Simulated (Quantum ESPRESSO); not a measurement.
Several settings converged on Zn (P-3m1, 2 atoms in the cell)

```
Zn
1.0
    1.33665    -2.31515     0.00000
    1.33665     2.31515     0.00000
    0.00000     0.00000     4.97475
Zn
2
Direct
  0.33333   0.66667   0.26005
  0.66667   0.33333   0.75000
```

Base method: PBE, PSlibrary ultrasoft (PBE) pseudopotentials (plane waves; Quantum ESPRESSO).

Base settings: ecutwfc = 50 Ry; ecutrho = 300 Ry; occupations = smearing; smearing = gaussian; degauss = 0.0073499 Ry; potentials = {Zn: Zn.pbe-dn-rrkjus_psl.1.0.0.UPF}; K_POINTS = automatic 10 10 5 0 0 0; conv_thr = 1e-09 Ry; mixing_beta = 0.3.

The count of work is k-points × plane waves × bands × iterations; it is no time. Core times come from one kind of shared machine, to one figure; runs under 30 s give none.

**Shifted k-point meshes**

Only quantities that move along the ladder and can be compared are tabulated.

```tsv
K_POINTS	free energy less the last step's (meV/atom)	pressure (GPa)	largest difference of a force vector from the last step's (eV/Å)	count of work / last
automatic 2 2 1 1 1 1	-1183.34	-9.74	0.175	0.0019
automatic 4 4 2 1 1 1	22.91	-4.30	0.011	0.0095
automatic 5 5 3 1 1 1	13.47	-3.14	0.012	0.023
automatic 7 7 3 1 1 1	40.49	-3.04	0.002	0.042
automatic 8 8 4 1 1 1	-6.86	-3.29	0.004	0.068
automatic 20 20 10 1 1 1	0.00	-3.25	0.000	1.0
```

Coarsest K_POINTS that holds the pressure within 0.1 GPa of the last step, with all finer ones: automatic 8 8 4 1 1 1, at 0.068 of the last step's count of work; the step before is off by 0.21 GPa.

Coarsest K_POINTS that holds the forces within 0.01 eV/Å of the last step, with all finer ones: automatic 7 7 3 1 1 1, at 0.042 of the last step's count of work; the step before is off by 0.012 eV/Å.

Coarsest K_POINTS that holds the free energy within 5 meV/atom: not settled: the last two steps still differ by 6.9 meV/atom, over half the tolerance, so the ladder does not show it.

**The k-point mesh at a smearing width of 0.3 eV**

In this ladder: degauss = 0.02205 Ry.

Only quantities that move along the ladder and can be compared are tabulated.

```csv
K_POINTS,free energy less the last step's (meV/atom),pressure (GPa),largest difference of a force vector from the last step's (eV/Å),count of work / last,core time / last (rough)
automatic 5 5 3 0 0 0,5.07,-2.49,0.058,0.012,–
automatic 7 7 4 0 0 0,-29.59,-3.34,0.009,0.031,–
automatic 11 11 5 0 0 0,7.29,-3.02,0.004,0.076,0.1
automatic 15 15 7 0 0 0,-1.04,-3.12,0.002,0.19,0.2
automatic 27 27 13 0 0 0,0.00,-3.14,0.000,1.0,1
```

Coarsest K_POINTS that holds the free energy within 2 meV/atom: not settled: the last two steps still differ by 1.0 meV/atom, over half the tolerance, so the ladder does not show it.

Coarsest K_POINTS that holds the pressure within 0.1 GPa of the last step, with all finer ones: automatic 15 15 7 0 0 0, at 0.19 of the last step's count of work and about 0.2 of the last step's time; the step before is off by 0.12 GPa.

Coarsest K_POINTS that holds the forces within 0.01 eV/Å of the last step, with all finer ones: automatic 7 7 4 0 0 0, at 0.031 of the last step's count of work; the step before is off by 0.058 eV/Å.

**The number of bands**

The mesh stays at the base's, so the ladder's end is converged at best in this setting alone.

Only quantities that move along the ladder and can be compared are tabulated.

| nbnd | free energy less the last step's (meV/atom) | pressure (GPa) | largest difference of a force vector from the last step's (eV/Å) | count of work / last |
|---|---|---|---|---|
| 12 | 196.45 | -1.62 | 0.014 | 0.38 |
| 13 | 0.00 | -3.17 | 0.002 | 0.44 |
| 14 | 0.00 | -3.18 | 0.001 | 0.44 |
| 16 | 0.00 | -3.18 | 0.000 | 0.45 |
| 22 | 0.00 | -3.17 | 0.000 | 0.56 |
| 44 | 0.00 | -3.18 | 0.000 | 1.0 |

Coarsest nbnd that holds the free energy within 2 meV/atom of the last step, with all finer ones: 13, at 0.44 of the last step's count of work; the step before is off by 200 meV/atom.

Coarsest nbnd that holds the pressure within 0.5 GPa of the last step, with all finer ones: 13, at 0.44 of the last step's count of work; the step before is off by 1.6 GPa.

Coarsest nbnd that holds the forces within 0.01 eV/Å of the last step, with all finer ones: 13, at 0.44 of the last step's count of work; the step before is off by 0.014 eV/Å.

On the base run: the starting cell has typed, rounded lattice constants, without a prior relaxation at this level. Its lattice was rescaled by up to half a per cent. One atom was moved a little off its site on purpose. In the base run, with a pressure of about -3 GPa the cell is away from its equilibrium volume at this level.
